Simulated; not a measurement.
**A computed series for hypothetical P6_3/mmc PbS: response to strain**

The reference is PbS (space group P6_3/mmc, No. 194; a = 4.9511 Å, c = 5.9161 Å; a hypothetical phase, not in the database extracts checked). Axes: x lies along a and z along c of the hexagonal cell.

Strains are applied to the cell and any free atomic positions relax.

Levels (PAW): PBEsol (420 eV, no SOC); r2SCAN (500 eV, no spin-orbit coupling); HSE06 (420 eV, no SOC).

Band gaps by level, all at the geometries relaxed with PBEsol:

```tsv
case	PBEsol	r2SCAN	HSE06
base	1.29 eV	1.68 eV	1.91 eV
isotropic strain −5.19 %	0.87 eV	1.07 eV	1.37 eV
uniaxial strain ε_zz = −2.58 %	1.27 eV	1.56 eV	1.89 eV
tensor shear ε_yz = +1.78 %	1.08 eV	1.46 eV	1.68 eV
strain tensor (xx, yy, zz, yz, xz, xy) = (+1.56, +0.31, −1.40, −0.64, −0.45, −0.54) %	1.34 eV	1.68 eV	1.85 eV
```

Single points use the geometry relaxed with PBEsol. HSE06 gaps are upper bounds (no full band path), so their small changes with strain (under about 0.1 eV) may come from the k-point sampling, signs included. Spin-orbit coupling, missing from the scalar runs, can matter with Pb. Stability against distortions was not tested. The base started in P6_3mc and relaxed to P6_3/mmc at this level.
